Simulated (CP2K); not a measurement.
# Short convergence ladders for KI (Fm-3m, 2 atoms in the cell)

```
KI
1.0
    4.97425     0.00000     0.00000
    2.48712     4.30783     0.00000
    2.48712     1.43594     4.06146
K I
1 1
Direct
  0.00000   0.00000   0.00000
  0.50000   0.50000   0.50000
```

Base method: LDA (Pade form), GPW, DZVP-MOLOPT-SR-GTH basis, GTH-PADE potentials (GTH_POTENTIALS) in CP2K.

Base settings: CUTOFF = 500 Ry; REL_CUTOFF = 40 Ry; SMEAR/METHOD = FERMI_DIRAC; ELECTRONIC_TEMPERATURE = 580.23 K; KPOINTS/SCHEME = MONKHORST-PACK 3 3 3; XC_FUNCTIONAL = PADE; K/BASIS_SET = DZVP-MOLOPT-SR-GTH-q9; K/POTENTIAL = GTH-PADE-q9; I/BASIS_SET = DZVP-MOLOPT-SR-GTH-q7; I/POTENTIAL = GTH-PADE-q7.

Core times come from one kind of shared machine, to one figure; runs under 30 s give none.

**Zone-centre phonons against the mesh**

In this ladder: EPS_SCF = 1e-08; SMEAR/METHOD = default; ELECTRONIC_TEMPERATURE = default; EXTRAPOLATION = USE_GUESS; DX = 0.01 bohr. Moved along: GAMMA_CENTERED.

Frequencies are those of the unrelaxed cell, without the LO-TO term of polar crystals.

Only quantities that move along the ladder and can be compared are tabulated.

| KPOINTS/SCHEME | highest zone-centre frequency (cm⁻¹) |
|---|---|
| MONKHORST-PACK 2 2 2 | 84.7 |
| MONKHORST-PACK 4 4 4 | 93.3 |
| MONKHORST-PACK 5 5 5 | 93.4 |
| MONKHORST-PACK 6 6 6 | 93.5 |
| MONKHORST-PACK 8 8 8 | 93.5 |
| MONKHORST-PACK 10 10 10 | 93.5 |
| MONKHORST-PACK 12 12 12 | 93.5 |

Coarsest KPOINTS/SCHEME that holds the highest zone-centre frequency within 1 cm⁻¹ of the last step, with all finer ones: MONKHORST-PACK 4 4 4; the step before is off by 8.7 cm⁻¹.

**The size of the supercell around a displaced atom**

On KI (Fm-3m, 4 atoms in the cell), and larger cells.

In this ladder: GAMMA_CENTERED = T.

Steps: 2 x 1 x 1 supercell, one K atom moved by 0.02 angstrom along a cubic axis (not z of the cell printed above); 2 x 2 x 1 supercell, one K atom moved by 0.02 angstrom along the same cubic axis; then 2 x 2 x 2 and 3 x 2 x 2. The meshes are 2 3 3, 2 2 3, 2 2 2 and 1 2 2, so the k-point density isn't quite equal between steps, and small changes of the force mix the effects of size and mesh.

Only quantities that move along the ladder and can be compared are tabulated.

```csv
atoms,largest change of a force by the displacement (eV/Å),core time / last (rough)
4,0.0252,–
8,0.0266,0.4
16,0.0263,0.7
24,0.0264,1
```

Smallest size that holds the largest change of a force by the displacement within 0.001 eV/Å of the last step, with all finer ones: 8, at about 0.4 of the last step's time; the step before is off by 0.0012 eV/Å.

On the base run: the starting cell has typed, rounded lattice constants, without a prior relaxation at this level. Its lattice was rescaled by up to half a per cent. Values carry the incompleteness of an atom-centred basis.

Left out of this page: 2 runs of the series stopped by limits of time or memory.
